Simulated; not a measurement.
```yaml
crystal:
  lattice:
    - [-5.52271, 5.48002, 5.54461]
    - [5.52271, -5.48002, 5.54461]
    - [5.52054, 5.47784, -5.54461]
  atoms:
    - { symbol: Zn, position: [0.95399, 0.24425, 0.74431] }
    - { symbol: Zn, position: [0.99507, 0.49198, 0.49155] }
    - { symbol: Zn, position: [0.05074, 0.78947, 0.29092] }
    - { symbol: Zn, position: [0.24855, 0.00982, 0.70908] }
    - { symbol: Zn, position: [0.03713, 0.03198, 0.03193] }
    - { symbol: Zn, position: [0.24914, 0.21596, 0.46726] }
    - { symbol: Zn, position: [0.24994, 0.45968, 0.25569] }
    - { symbol: Zn, position: [0.50526, 0.74607, 0.74953] }
    - { symbol: Zn, position: [0.25117, 0.75026, 0.00379] }
    - { symbol: Zn, position: [0.49870, 0.03188, 0.53274] }
    - { symbol: Zn, position: [0.46315, 0.24731, 0.24440] }
    - { symbol: Zn, position: [0.75292, 0.46876, 0.75560] }
    - { symbol: Zn, position: [0.49647, 0.49738, 0.99621] }
    - { symbol: Zn, position: [0.75043, 0.75352, 0.50845] }
    - { symbol: Zn, position: [0.74654, 0.00573, 0.25047] }
    - { symbol: Zn, position: [0.75005, 0.25520, 0.96807] }
    - { symbol: Se, position: [0.23751, 0.48751, 0.00000] }
    - { symbol: Se, position: [0.24949, 0.75720, 0.74501] }
    - { symbol: O, position: [0.26238, 0.01238, 0.50000] }
    - { symbol: Se, position: [0.49582, 0.24237, 0.99075] }
    - { symbol: O, position: [0.24986, 0.24207, 0.25419] }
    - { symbol: Se, position: [0.49456, 0.47962, 0.73406] }
    - { symbol: Se, position: [0.49139, 0.75354, 0.49517] }
    - { symbol: Se, position: [0.76147, 0.01147, 0.00000] }
    - { symbol: Se, position: [0.49556, 0.01050, 0.26594] }
    - { symbol: O, position: [0.73788, 0.24567, 0.74581] }
    - { symbol: Se, position: [0.73993, 0.48993, 0.50000] }
    - { symbol: Se, position: [0.00162, 0.75508, 0.00925] }
    - { symbol: Se, position: [0.76219, 0.75448, 0.25499] }
    - { symbol: Se, position: [0.00730, 0.01183, 0.75640] }
    - { symbol: Se, position: [0.00837, 0.24622, 0.50483] }
    - { symbol: Se, position: [0.00544, 0.50090, 0.24360] }
```

The mixing enthalpy is taken against the end members in the zinc blende type (which need not be the stable form of ZnO), relaxed in the same cell and mesh.

Method: PBE (plane waves to 420 eV, PAW). No spin–orbit coupling; PBE gaps are too small against experiment. Its k-point mesh 3×3×3, Fermi–Dirac width 0.01 eV.

Problem. Give the composition and order of this alloy cell, and its volume, bond lengths, mixing enthalpy and gap.

Solution. A 32-atom cell of Zn(Se,O) started in the zinc blende structure, site fractions Se 0.812, O 0.188, short-range order -0.09 among the nearest mixed sites of the first mixed sublattice (0 is random, a negative value favours unlike neighbours), space group C2 at the end.
* **volume per atom**: 20.97 Å³
* **Se–Zn bonds (within 1.22 times the sum of covalent radii)**: 2.474 Å on average, from 2.414 to 2.550 (52)
* **O–Zn bonds (within 1.22 times the sum of covalent radii)**: 2.080 Å on average, from 2.053 to 2.133 (12)
* **mixing enthalpy per site of the mixed sublattice**: 142 meV
* **departure of the mean lattice parameter from Vegard's line**: -0.2 %
* **PBE gap over the mesh and listed points off it**: 0.42 eV
